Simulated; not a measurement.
A slab of composition Sb (8 atoms a cell, 12.6 Å from the lowest to the highest atom), built from the crystal Sb of space group 166, at the in-plane lattice given

These are PBE with D3(BJ) dispersion (plane waves to 420 eV, PAW) values and carry that method's errors.

Slab: 8 atoms; k 9x9x1, smearing 0.1 eV, dipole-corrected; all atoms relaxed; symmetry of the start imposed; no spin, no spin-orbit, no U.

End structure:

```
CELL_PARAMETERS angstrom
      4.35413     0.00000     0.00000
     -2.17706     3.77079     0.00000
      0.00000     0.00000    45.50000
ATOMIC_POSITIONS crystal
  Sb 0.00000 0.00000 0.18009
  Sb 0.66667 0.33333 0.37531
  Sb 0.66667 0.33333 0.26172
  Sb 0.33333 0.66667 0.21352
  Sb 0.33333 0.66667 0.34223
  Sb 0.00000 0.00000 0.29480
  Sb 0.00000 0.00000 0.42352
  Sb 0.33333 0.66667 0.45695
```

The work function of the top face is 4.26 eV and the energy released by relaxation is 0.045 eV. The cost comes out as about 6 core-minutes (a rough figure).
